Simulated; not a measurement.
Here is the system:

```
O2Si
1.0
    4.91656     0.00000     0.00000
   -2.45828     4.25787     0.00000
    0.00000     0.00000     5.43163
Si O
3 6
Direct
  0.53120   0.53120   0.33333
  0.46880   0.00000   0.00000
  0.00000   0.46880   0.66667
  0.26856   0.41310   0.54782
  0.58690   0.85546   0.21449
  0.14454   0.73144   0.88115
  0.85546   0.58690   0.45218
  0.73144   0.14454   0.78551
  0.41310   0.26856   0.11885
```

Space group of this cell: P3_221. The cell is taken as given. All strained runs, the uniform scalings included, keep these fractional coordinates, with no relaxation of the ions.

The current runs along the normal of the first two printed vectors, the (001) plane. All runs by the program, plane waves and PAW, without spin-orbit coupling; the base is r2SCAN.

```tsv
run	mean pressure (GPa)	gap (eV)	mid-gap κ (1/Å)
base	0.1	6.60	0.515
all lengths scaled by 0.98	13.8	(withheld)	(withheld)
all lengths scaled by 1.02	-10.5	6.15	0.494
lengths across the current scaled by 0.98, ions clamped	8.8	6.88	0.526
lengths across the current scaled by 1.02, ions clamped	-7.2	(withheld)	(withheld)
lengths along the current scaled by 0.97, ions clamped	6.7	(withheld)	(withheld)
lengths along the current scaled by 1.03, ions clamped	-5.6	6.38	0.500
```

Fill in the missing entries.


- all lengths scaled by 0.98, gap (eV): 7.01
- all lengths scaled by 0.98, mid-gap κ (1/Å): 0.536
- lengths across the current scaled by 1.02, ions clamped, gap (eV): 6.29
- lengths across the current scaled by 1.02, ions clamped, mid-gap κ (1/Å): 0.504
- lengths along the current scaled by 0.97, ions clamped, gap (eV): 6.79
- lengths along the current scaled by 0.97, ions clamped, mid-gap κ (1/Å): 0.529
